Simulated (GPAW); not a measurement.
**Worked example: self-consistent single point of LiBr (Fm-3m, 2 atoms in the cell) in GPAW**

Method of the run: PBEsol, GPAW PAW datasets PBEsol (made by gpaw-setup) (plane waves; GPAW).

Input as run:

```python
from ase import Atoms
from ase.units import GPa
from gpaw import GPAW, PW, FermiDirac

atoms = Atoms(['Li', 'Br'],
              cell=[[0.000000, 2.741750, 2.741750],
                    [2.741750, 0.000000, 2.741750],
                    [2.741750, 2.741750, 0.000000]],
              scaled_positions=[[0.000000, 0.000000, 0.000000],
                                [0.500000, 0.500000, 0.500000]],
              pbc=True)

calc = GPAW(mode=PW(600),
            xc='PBEsol',
            kpts=(7, 7, 7),
            occupations=FermiDirac(0.02),
            nbands=-8,
            convergence={'forces': 0.001, 'bands': -6},
            symmetry={'symmorphic': False, 'tolerance': 0.0005},
            maxiter=150,
            txt='-')

atoms.calc = calc

energy = atoms.get_potential_energy()
print('Energy (eV):', round(energy, 6))
forces = atoms.get_forces()
print('Forces (eV/Ang):')
print(forces.round(5))
stress = atoms.get_stress()
print('Stress (GPa, Voigt):', (stress / GPa).round(4))
```

Log, with long lists cut:

```
Input parameters:
  convergence: {bands: -6,
                forces: 0.001}
  kpts: [7 7 7]
  maxiter: 150
  mode: {ecut: 600.0,
         name: pw}
  nbands: -8
  occupations: {fixmagmom: False,
                name: fermi-dirac,
                width: 0.02}
  symmetry: {symmorphic: False,
             tolerance: 0.0005}
  xc: PBEsol

species:
  Li:
    name: Lithium
    Z: 3.0
    valence: 1
    core: 2
    charge: 0.0
    file: Li.PBEsol.gz

    # Using partial waves for Li as LCAO basis

  Br:
    name: Bromine
    Z: 35.0
    valence: 7
    core: 28
    charge: 0.0
    file: Br.PBEsol.gz

    # Using partial waves for Br as LCAO basis

Reference energy: -71056.392437  # eV

Spin-paired calculation

Convergence criteria:
 Maximum [total energy] change in last 3 cyles: 0.0005 eV / valence electron
 Maximum integral of absolute [dens]ity change: 0.0001 electrons / valence electron
 Maximum integral of absolute [eigenst]ate change: 4e-08 eV^2 / valence electron
 Maximum change in the atomic [forces] across last 2 cycles: 0.001 eV/Ang OR
Maximum error relative to the maximum force is below inf
 Maximum number of scf [iter]ations: 150

Symmetries present (total): 48
Symmetries with fractional translations: 0
343 k-points: 7 x 7 x 7 Monkhorst-Pack grid
20 k-points in the irreducible part of the Brillouin zone
       k-points in crystal coordinates                weights
   0:     0.00000000    0.00000000    0.00000000          1/343
   1:     0.14285714    0.14285714    0.00000000          6/343
   2:     0.14285714    0.14285714    0.14285714          8/343
   [... 7 lines left out ...]
          ...
  19:     0.42857143    0.42857143    0.42857143          8/343

Wave functions: Plane wave expansion
  Cutoff energy: 600.000 eV
  Number of coefficients (min, max): 1362, 1392
  Pulay-stress correction: 0.000000 eV/Ang^3 (de/decut=0.000000)

Occupation numbers: Fermi-Dirac:
  width: 0.0200  # eV

Eigensolver

Densities:
  Coarse grid: 24*24*24 grid
  Fine grid: 48*48*48 grid
  Total Charge: 0.000000

Density mixing:
  Method: separate
  Backend: pulay
  Linear mixing parameter: 0.05
  old densities: 5
  Damping of long wavelength oscillations: 50

Hamiltonian:
  XC and Coulomb potentials evaluated on a 48*48*48 grid
  External potential:
    NoExternalPotential

XC parameters: PBEsol with 2 nearest neighbor stencil

Number of atoms: 2
Number of atomic orbitals: 8
Number of bands in calculation: 12
Number of valence electrons: 8
Bands to converge: 6

Density initialized from atomic densities
  8 bands from LCAO basis set
  4 bands from random numbers

Atomic positions and initial magnetic moments

Positions:
   0 Li     0.000000    0.000000    0.000000    ( 0.0000,  0.0000,  0.0000)
   1 Br     2.741750    2.741750    2.741750    ( 0.0000,  0.0000,  0.0000)

Unit cell:
           periodic     x           y           z      points  spacing
  1. axis:    yes    0.000000    2.741750    2.741750    24     0.1319
  2. axis:    yes    2.741750    0.000000    2.741750    24     0.1319
  3. axis:    yes    2.741750    2.741750    0.000000    24     0.1319

  Lengths:   3.877420   3.877420   3.877420
  Angles:   60.000000  60.000000  60.000000

Effective grid spacing dv^(1/3) = 0.1439

     iter     time        total  log10-change:
                         energy   eigst   dens  force
iter:   1 --:--:--    -6.898055   +0.59
iter:   2 --:--:--    -6.898900   -0.07  -1.37
iter:   3 --:--:--    -6.907536   -2.13  -1.39
iter:   4 --:--:--    -6.907099   -1.55  -2.14
iter:   5 --:--:--    -6.906506c  -3.17  -2.25
iter:   6 --:--:--    -6.906464c  -4.83  -2.97
iter:   7 --:--:--    -6.906467c  -6.58  -3.27
iter:   8 --:--:--    -6.906465c  -6.18  -3.27
iter:   9 --:--:--    -6.906465c  -7.76c -4.38c
iter:  10 --:--:--    -6.906465c  -8.80c -4.80c -23.39c

Converged after 10 iterations.

Dipole moment: (-0.000000, -0.000000, -0.000000) |e|*Ang

Energy contributions relative to reference atoms: (reference = -71056.392437)

Kinetic:         +8.172908
Potential:       -8.562408
External:        +0.000000
XC:              -6.513434
Entropy (-ST):   -0.000000
Local:           -0.003531
SIC:             +0.000000
--------------------------
Free energy:     -6.906465
Extrapolated:    -6.906465

Showing only first 2 kpts
 Kpt  Band  Eigenvalues  Occupancy
  0     2      0.83753    2.00000
  0     3      0.83753    2.00000
  0     4      5.65067    0.00000
  0     5     11.25013    0.00000

  1     2      0.58316    2.00000
  1     3      0.58316    2.00000
  1     4      6.69178    0.00000
  1     5     10.03759    0.00000

Fermi level: 3.09541

Gap: 4.813 eV
Transition (v -> c):
  (s=0, k=0, n=3, [0.00, 0.00, 0.00]) -> (s=0, k=0, n=4, [0.00, 0.00, 0.00])
No difference between direct/indirect transitions
Energy (eV): -6.906465

Forces in eV/Ang:
  0 Li    0.00000   -0.00000   -0.00000
  1 Br    0.00000    0.00000    0.00000

Stress tensor:
     0.006230     0.000000     0.000000
     0.000000     0.006230     0.000000
     0.000000     0.000000     0.006230
Stress (GPa, Voigt): [0.9982 0.9982 0.9982 0.     0.     0.    ]
```

The run converged in 10 iterations. GPAW prints stress with tension positive.

The starting cell has typed, rounded lattice constants, without a prior relaxation at this level. Its lattice was rescaled by up to half a per cent.
